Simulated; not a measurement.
Consider the energy of the reaction as written. Reaction: 2 C (graphite) + H2 (gas) → cell A. Negative: the products are lower in energy.

Cell A: a sheet of composition C2H2 laid out as a (111) plane of C (diamond, Fd-3m), 4 atoms, hexagonal cell of 2.52 Å (5.5 Å²), symmetry P-3m1, 2.7 Å thick under 16 Å of vacuum, in-plane vectors held at the crystal's; planes from bottom to top: H | C × 2 | H; added, foreign or displaced atoms, above the top plane and below the bottom plane: two times H bound to 1 C at 1.11 Å; a model cell; spin state with PBE: run without spin, k-point mesh 13×13×1.
```xyz
4
Lattice="2.5152 0.0000 0.0000 -1.2576 2.1782 0.0000 0.0000 0.0000 18.6538" Properties=species:S:1:pos:R:3 pbc="T T T"
C      0.0000     0.0000     9.5572
C      0.0000     1.4521     9.0965
H      0.0000     0.0000    10.6663
H      0.0000     1.4521     7.9875
```

Reference: C (graphite, P6₃/mmc), 4 atoms in the cell, k-point mesh 18×18×6 on the run's own vectors. Conventional cell: a = b = 2.465 Å, c = 6.741 Å, α = β = 90.00°, γ = 120.00°.

Reference: an isolated H2 molecule (singlet) in a box of 11 × 11 × 13 Å.

Plane-wave PAW calculations with the program, its PAW set soft_1, cutoff 420 eV, 500 eV for r2SCAN. The structures are at rest with PBE+D3(BJ), within the held lattices; other levels are single points on them. HSE06 runs on coarser k-point meshes, mended by the PBE difference between the two meshes. Some cells are metallic or hold partly filled levels, where a hybrid on a coarse mesh is less sure. Neutral cells; Fermi-Dirac smearing of at most 0.05 eV in the solids, energies taken to zero width. The lattices are those relaxed with PBE+D3(BJ) or held as stated, so at other levels the solids can be strained, which adds to the spread. A dispersion term (D3(BJ), or D4 for r2SCAN) was computed beside these levels and is taken off wherever the name lacks it. Nuclei at rest; no vibrational terms. No correction for cell size. Cell A has symmetry P-3m1 and got no random move, so less symmetric positions, which may lie lower, weren't tried.

**Question.** Estimate the value that PBE+D3(BJ) returns for this input.

**Answer.** -0.38 eV, for 2 C (graphite) + H2 (gas) → cell A.

**Question.** How does the value move with the functional?

**Answer.** 
```
Method     value (eV)  less PBE+D3(BJ)
---------  ----------  ---------------
PBE             -0.42            -0.04
r2SCAN          -0.44            -0.06
r2SCAN+D4       -0.38             0.00
HSE06           -0.58            -0.20
```

The levels span 0.20 eV, from HSE06 (-0.58) to PBE+D3(BJ) (-0.38).
